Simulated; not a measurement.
# BP with two functionals, biaxial strain −0.91 %, plane normal [001], relaxed out of plane

Consider BP in the zinc blende structure (space group F-43m, No. 216; a = 4.5483 Å). Axes: x, y, z lie along the cube axes.

(Cell as relaxed with PBE.)

Levels (PAW, earlier PAW set): PBE (420 eV, without spin-orbit coupling); PBEsol (420 eV, no SOC).

Each level relaxes its own structure.

```csv
base,PBE,PBEsol
volume per atom,11.76 Å³,11.54 Å³
lattice parameter a,4.548 Å,4.520 Å
band gap,1.25 eV,1.11 eV
```

One thing is altered: compressive biaxial strain of 0.91 % in the plane normal to [001], as in epitaxy on a mismatched substrate; the out-of-plane cell vector and the atoms relax.

| quantity | PBE | PBEsol |
|---|---|---|
| shortest interatomic distance | 1.960 Å | ___ |
| band gap | 1.13 eV | ___ |
| pressure (mean of the normal stresses, compression positive) | 2.39 GPa | ___ |
| out-of-plane strain | +0.39 % | ___ |

Given the PBE results, estimate those of PBEsol.


- shortest interatomic distance, PBEsol: 1.948 Å
- band gap, PBEsol: 0.99 eV
- pressure (mean of the normal stresses, compression positive), PBEsol: 2.44 GPa
- out-of-plane strain, PBEsol: +0.42 %

PBE's shortest interatomic distance lies 0.012 Å above PBEsol's (0.6 %); PBE's band gap lies 0.14 eV above PBEsol's. Neither level is exact; PBEsol is the comparison here, not a measurement.

Whether these cells are dynamically stable was not tested.
